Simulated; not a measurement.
Si under a change: pressure 0.7 GPa

Base system: Si (space group Ia-3, No. 206; a = 6.6016 Å).

Now apply this change: a hydrostatic pressure of 0.7 GPa.

All numbers come from DFT with PBEsol, PAW potentials and a 420 eV plane-wave cutoff, no spin-orbit coupling. Γ-centred 10×10×10 mesh, Fermi–Dirac width 0.05 eV.

* **Volume per atom**: 17.85 Å³ (base 17.98 Å³)
* **Density**: 2.61 g/cm³ (base 2.59 g/cm³)
* **Lattice parameter a**: 658.5 pm (base 660.2 pm)
* **Shortest interatomic distance**: 233.8 pm (base 234.0 pm)
* **Enthalpy H = E + PV relative to the base's energy**: +0.08 eV/atom
* **Band gap**: zero (base zero)

Load acts through the strain it causes; cell and atoms are relaxed under it. No phonon test of stability was made. This is not the structure that Si has at room temperature and ambient pressure. The zero or small gap of Si can change with the level of theory.
